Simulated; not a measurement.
## Effect of biaxial strain −3.00 %, plane normal [001], relaxed out of plane on SrO

The parent structure is SrO in the rock salt structure (space group Fm-3m, No. 225; a = 5.1224 Å). Axes: x, y, z lie along the cube axes.

It is then changed as follows: biaxial strain −3.00 %, plane normal [001], relaxed out of plane (Cartesian); in-plane vectors clamped, the third vector and the atoms free.

All numbers come from PBEsol/PAW, scalar-relativistic without spin-orbit coupling. k-mesh 11×11×11 (Γ-centred); smearing 0.05 eV (Fermi–Dirac).

| quantity | base | changed | shift |
|---|---|---|---|
| shortest interatomic distance | 256.1 pm | 248.4 pm | -7.7 pm |
| energy relative to the base (free energy F) | 0 meV/atom | +22 meV/atom | +22 meV/atom |
| pressure (mean of the normal stresses, compression positive) | 0.00 GPa | 5.09 GPa | +5.09 GPa |
| band gap | 3.20 eV | 3.05 eV | -0.15 eV |
| gap character | – | direct at X | – |
| valley order (the lowest conduction-band minima on the path, energy above the VBM, named in the base's zone) | X along ⟨100⟩ 3.20 eV; Γ 3.93 eV | X along [100] 3.05 eV; X along [001] 3.21 eV; Γ 4.12 eV | – |
| out-of-plane strain | – | +1.71 % | – |
| ratio −ε⊥/ε∥ | – | 0.57 | – |
| mean in-plane stress (compression positive) | – | +7.6 GPa | – |

No phonon test of stability was made. Labels are those of the standard path for the cell's own space group.
